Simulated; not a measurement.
A set of related cells and their density of states at the Fermi level.

Cell A: Be (hcp, P6₃/mmc), 2 atoms in the cell, k-point mesh 30×30×16 on the run's own vectors.
```
Be
1.0
    2.26418     0.00000     0.00000
   -1.13209     1.96084     0.00000
    0.00000     0.00000     3.56301
Be
2
Direct
  0.33333   0.66667   0.75000
  0.66667   0.33333   0.25000
```

Cell B: Be (diamond, Fd-3m), 2 atoms in the cell; this is a structure built by hand that this text hasn't matched to a measured one, k-point mesh 22×22×22 on the run's own vectors.
```yaml
crystal:
  lattice:
    - [0.00000, 2.44936, 2.44936]
    - [2.44936, 0.00000, 2.44936]
    - [2.44936, 2.44936, 0.00000]
  atoms:
    - { symbol: Be, position: [0.00000, 0.00000, 0.00000] }
    - { symbol: Be, position: [0.25000, 0.25000, 0.25000] }
```

Plane-wave PAW calculations with the program, its default PAW set, cutoff 500 eV. The structures are at rest with PBE; other levels are single points on them. Neutral cells; Fermi-Dirac smearing of at most 0.10 eV in the solids, energies taken to zero width. The lattices are those relaxed with PBE, so at other levels the solids can be strained. A dispersion term ran beside these levels; it doesn't touch the electrons. Both spins, broadened by a Gaussian of 0.2 eV on the run's mesh.

**Question.** What does r2SCAN give for the density of states at the Fermi level of each cell (states/eV per atom)?

**Answer.** 
```
system  r2SCAN
------  ------
A         0.05
B         0.43
```

With r2SCAN the value of B exceeds that of A by 0.38 states/eV per atom.
